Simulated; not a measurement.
**Band gap of BeCdO2 (model structure, started from the ScAlN2 type, P3m1, No. 156, 4 atoms in the cell) at several levels of theory**

No measured value is used here.

```csv
level (code),value (eV)
LDA,0.77
PBE,(withheld)
PBEsol,0.77
r²SCAN,(withheld)
dielectric-dependent PBEsol hybrid,2.29
HSE06,2.21
PBE0,2.92
```

Problem. Fill in the missing entries.

Solution. 
- PBE, value (eV): 0.84
- r²SCAN, value (eV): 1.22

Computed values are for a static lattice. Levels without +SOC have no spin–orbit coupling; where heavier elements are present it shifts gaps, mostly down, and can invert bands.  The dielectric-dependent PBEsol hybrid took an exact-exchange fraction of 0.186 (1/ε∞ as computed). Dielectric-dependent PBEsol hybrid, HSE06, PBE0: the gap is read on the k mesh or supercell of the run alone and can be too large. Values are at the PBEsol cell. Cutoffs and k meshes differ between the levels. The program's density-functional and Hartree–Fock values are scalar-relativistic unless marked +SOC, with PAW data made under PBE.

A model structure was made by putting elements into a prototype or built by hand; it is no filed structure, need not be a known phase, and can be a saddle point held by its symmetry.
